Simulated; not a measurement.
# BaHCl, pressure series

Take BaHCl (space group P4/nmm, No. 129) as the base.

```
BaHCl
1.0
    4.41819     0.00000     0.00000
    0.00000     4.41819     0.00000
    0.00000     0.00000     7.26748
Ba H Cl
2 2 2
Direct
  0.00000   0.50000   0.79335
  0.50000   0.00000   0.20665
  0.50000   0.50000   0.00000
  0.00000   0.00000   0.00000
  0.50000   0.00000   0.65478
  0.00000   0.50000   0.34522
```

Cell and atoms are relaxed at each pressure.

The values are results of PBE, scalar-relativistic without spin-orbit coupling, not measurements.

Notes on the quantities. enthalpy: H = E + PV relative to the base's energy.

```tsv
case	c/a ratio	width of the top valence band	gap character	enthalpy
base	1.645	0.41 eV	direct at Z	–
pressure −2 GPa	1.667	0.24 eV	direct at Z	-0.31 eV/atom
pressure −1 GPa	1.654	0.31 eV	direct at Z	-0.15 eV/atom
pressure 3 GPa	1.620	0.77 eV	direct at Z	+0.42 eV/atom
pressure 7 GPa	1.588	0.98 eV	direct at Z	+0.95 eV/atom
pressure 15 GPa	1.542	1.08 eV	direct at Z	+1.90 eV/atom
pressure 30 GPa	1.504	1.48 eV	indirect, Z–R (30 % along) → Z	+3.48 eV/atom
pressure 50 GPa	1.487	1.88 eV	indirect, Z–R (40 % along) → Z	+5.34 eV/atom
pressure 75 GPa	1.481	–	–	+7.43 eV/atom
pressure 100 GPa	1.484	–	–	+9.33 eV/atom
```

The mesh was chosen for an insulator and is coarse for the gapless case. Load acts through the strain it causes; cell and atoms are relaxed under it. Whether these cells are dynamically stable was not tested. Competing high-pressure phases were not computed. All final runs are without spin polarisation. The zero or small gap of BaHCl under pressure 75 GPa and BaHCl under pressure 100 GPa can change with the level of theory.
